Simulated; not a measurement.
A computed series for ZnSnAs2: response to strain

Consider ZnSnAs2 in the chalcopyrite structure (space group I-42d, No. 122; a = 5.839 Å, c = 11.737 Å). Axes: x, y, z lie along a, b, c of the conventional cell.

Strains are applied to the cell and any free atomic positions relax; under biaxial strain the out-of-plane vector relaxes too.

Calculations: DFT with PBEsol, PAW potentials and a 420 eV plane-wave cutoff, no SOC.

Notes on the quantities. pressure: mean of the normal stresses, compression positive; energy relative to the base: free energy F.

| variant | shortest interatomic distance | pressure | energy relative to the base |
|---|---|---|---|
| base | 2.449 Å | 0.0 GPa | 0 meV/atom |
| biaxial strain −3.00 %, plane normal [001], relaxed out of plane | … | … | … |
| biaxial strain −2.25 %, plane normal [001], relaxed out of plane | 2.428 Å | 1.4 GPa | +7.4 meV/atom |
| biaxial strain −1.50 %, plane normal [001], relaxed out of plane | 2.435 Å | 0.9 GPa | +3.2 meV/atom |
| biaxial strain −0.75 %, plane normal [001], relaxed out of plane | 2.442 Å | 0.5 GPa | +0.8 meV/atom |

Some entries are withheld; estimate them.


- biaxial strain −3.00 %, plane normal [001], relaxed out of plane, shortest interatomic distance: 2.421 Å
- biaxial strain −3.00 %, plane normal [001], relaxed out of plane, pressure: 2.0 GPa
- biaxial strain −3.00 %, plane normal [001], relaxed out of plane, energy relative to the base: +13 meV/atom

A case with no gap was solved on a k-mesh chosen for an insulator, which is coarse for it. Whether these cells are dynamically stable was not tested. All final runs are without spin polarisation.
